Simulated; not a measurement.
Start of a relaxation of ZrS2 on SnS2 (SnS2 octahedral (1T); ZrS2 octahedral (1T); with S of the lower layer towards S of the upper; layers strained to one cell):

```
CELL_PARAMETERS angstrom
      3.66429     0.00000     0.00000
     -1.83214     3.17337     0.00000
      0.00000     0.00000    26.96000
ATOMIC_POSITIONS crystal
  S  0.66667 0.33333 0.33383
  Sn 0.00000 0.00000 0.38872
  S  0.33333 0.66667 0.44362
  S  0.00000 0.00000 0.55861
  Zr 0.66667 0.33333 0.61239
  S  0.33333 0.66667 0.66617
```

Calculation: PBE (plane waves to 420 eV, PAW). Scalar-relativistic, without spin–orbit coupling. Its k-point mesh 9×9×1, Fermi–Dirac width 0.01 eV. A dipole correction is on.

Without a dispersion term the force test is met over a range of spacings. Held fixed: the whole cell; free forces relaxed under 0.012 eV/Å.

### Question
What does it relax into, and how much energy is released?

### Answer
The energy falls by 0.026 eV, and the end has space group P3m1, which the start had and the run cannot lower; the largest move of an atom within the cell is 0.450 Å (S1).

```
CELL_PARAMETERS angstrom
      3.66429     0.00000     0.00000
     -1.83214     3.17337     0.00000
      0.00000     0.00000    26.96000
ATOMIC_POSITIONS crystal
  S  0.66667 0.33333 0.31714
  Sn 0.00000 0.00000 0.37245
  S  0.33333 0.66667 0.42776
  S  0.00000 0.00000 0.57458
  Zr 0.66667 0.33333 0.62867
  S  0.33333 0.66667 0.68274
```
